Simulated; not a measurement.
A computed series for CaTiO3: pressure series

The reference is CaTiO$_{3}$ in the cubic perovskite structure (space group Pm-3m, No. 221; a = 3.8824 Å; a model cell).

Cell and atoms are relaxed at each pressure.

Computed with PBE, without spin-orbit coupling, earlier PAW set.

Notes on the quantities. enthalpy: H = E + PV relative to the base's energy.

```
variant                enthalpy  band gap  lattice parameter a
----------------  -------------  --------  -------------------
base                          –   1.90 eV             388.2 pm
pressure −2 GPa   -0.15 eV/atom   1.87 eV             389.7 pm
pressure −1 GPa   -0.07 eV/atom   1.89 eV             389.0 pm
pressure 3 GPa    +0.22 eV/atom   1.93 eV             386.1 pm
pressure 7 GPa    +0.50 eV/atom   1.96 eV             383.5 pm
pressure 30 GPa   +2.04 eV/atom   2.11 eV             371.9 pm
pressure 50 GPa   +3.29 eV/atom   2.20 eV             364.5 pm
pressure 75 GPa   +4.75 eV/atom   2.27 eV             357.2 pm
pressure 100 GPa  +6.14 eV/atom   2.31 eV             351.3 pm
```

Load acts through the strain it causes; cell and atoms are relaxed under it. No phonon test of stability was made. Competing high-pressure phases were not computed. All final runs are without spin polarisation. Many cubic perovskites are stable only at high temperature; tilts and polar distortions were not tested.
